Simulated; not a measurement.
One base run on N6PbTl2O12Cu (P1, 22 atoms in the cell) and variants with one or two settings moved

```
Tl2CuPb(NO2)6
1.0
    0.00000     5.36720     5.36720
    5.36720     0.00000     5.36720
    5.36720     5.36720     0.00000
N Pb Tl O Cu
6 1 2 12 1
Direct
  0.20183   0.19020   0.80221
  0.79370   0.81072   0.19560
  0.80684   0.19757   0.19585
  0.20111   0.80294   0.79787
  0.19273   0.80695   0.19556
  0.80332   0.19717   0.80455
  0.50388   0.49954   0.49949
  0.25173   0.25227   0.24943
  0.74561   0.74959   0.74881
  0.15747   0.35545   0.84631
  0.35773   0.15379   0.64717
  0.64437   0.84360   0.35640
  0.84475   0.64270   0.15752
  0.84440   0.15853   0.35637
  0.63971   0.35267   0.16311
  0.35539   0.64406   0.83994
  0.15866   0.83806   0.64556
  0.35658   0.83747   0.16337
  0.15925   0.64035   0.35511
  0.84272   0.36101   0.63909
  0.64244   0.16493   0.83634
  0.99579   0.00044   0.00438
```

Base run A: r2SCAN, default PAW files made with PBE, self-consistent single point.

Its settings: basis.ecutwfc = 500 eV; kpoints.mp_grid.grid = 3 3 3; hamiltonian.xc = r2scan; hamiltonian.pseudopotentials = {kind: paw} (the program's default PAW files); scf.occupations.method = gaussian; scf.occupations.width = 0.05 eV.

The starting cell comes from a database of published, mostly measured structures (it also holds non-ambient and calculated ones), without a prior relaxation at this level. Its atoms were displaced at random from the sites of space group no. 202. Spin-orbit coupling is off. Spin polarisation is off; with an odd number of electrons in the cell that forces a metal, and a magnetic state may lie lower. In the base run, forces exceed 1 eV/Å. The program's pressure includes its estimate of the finite-basis (Pulay) stress.

ΔF is the free energy per atom less that of run A. 

Run A gave: pressure (GPa) -0.97; largest force (eV/Å) 2.767; k-points 14.

Runs:
- B: scf.occupations.method: gaussian → methfessel_paxton; scf.occupations.width: 0.05 eV → 0.2 eV
- C: kpoints.mp_grid.grid: 3 3 3 → 2 2 2
- D: scf.convergence.dr2_threshold: default (1e-07 eV) → 0.1 eV
- E: crystal.symmetry.detect: default → false
- F: scf.mixing.preconditioner: default (the program chose LDOS) → kerker_dos
- G: scf.mixing.algorithm: default (the program chose MSR1) → broyden; scf.mixing.beta: default → 0.05

**Question.** What does run D change against A?

**Answer.** The free energy hardly moves (within 1 meV/atom), the pressure hardly changes (-0.97 to -0.96 GPa) and the largest force goes from 2.767 to 2.777 eV/Å.

```json
[
 {"run": "A", "ΔF (meV/atom)": "0.00", "pressure (GPa)": "-0.97", "largest force (eV/Å)": "2.767", "k-points": "14"},
 {"run": "B", "ΔF (meV/atom)": "-0.39", "pressure (GPa)": "-0.99", "largest force (eV/Å)": "2.766", "k-points": "14"},
 {"run": "C", "ΔF (meV/atom)": "-2.1", "pressure (GPa)": "-1.03", "largest force (eV/Å)": "2.771", "k-points": "8"},
 {"run": "D", "ΔF (meV/atom)": "0.20", "pressure (GPa)": "-0.96", "largest force (eV/Å)": "2.777", "k-points": "14"},
 {"run": "E", "ΔF (meV/atom)": "0.00", "pressure (GPa)": "-0.97", "largest force (eV/Å)": "2.767", "k-points": "14"},
 {"run": "F", "ΔF (meV/atom)": "0.00", "pressure (GPa)": "-0.97", "largest force (eV/Å)": "2.767", "k-points": "14"},
 {"run": "G", "ΔF (meV/atom)": "0.00", "pressure (GPa)": "-0.97", "largest force (eV/Å)": "2.767", "k-points": "14"}
]
```

Keys are those of the program.
